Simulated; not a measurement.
Mg2Sn: response to strain

Take Mg2Sn (space group Fm-3m, No. 225; a = 6.746 Å) as the base. Axes: x, y, z lie along the cube axes.

Strains are applied to the cell and any free atomic positions relax; under biaxial strain the out-of-plane vector relaxes too; under stress the whole cell relaxes.

Levels (PAW): PBEsol (420 eV, scalar-relativistic without spin-orbit coupling); r2SCAN (500 eV, no spin-orbit coupling).

Band gaps by level, all at the geometries relaxed with PBEsol:

```csv
case,PBEsol,r2SCAN
base,zero,0.21 eV
"biaxial strain −0.80 %, plane normal [001], relaxed out of plane",zero,[?]
isotropic strain +1.23 %,zero,[?]
isotropic strain +5.46 %,zero,zero
"uniaxial stress, 2 GPa compression along x",zero,zero
"uniaxial stress, 8 GPa compression along x",zero,zero
```

### Question
Some entries are withheld; estimate them.

### Answer

- biaxial strain −0.80 %, plane normal [001], relaxed out of plane, r2SCAN: 0.16 eV
- isotropic strain +1.23 %, r2SCAN: 0.14 eV

Single points use the geometry relaxed with PBEsol. Beyond what the load breaks, stability against distortions was not tested.
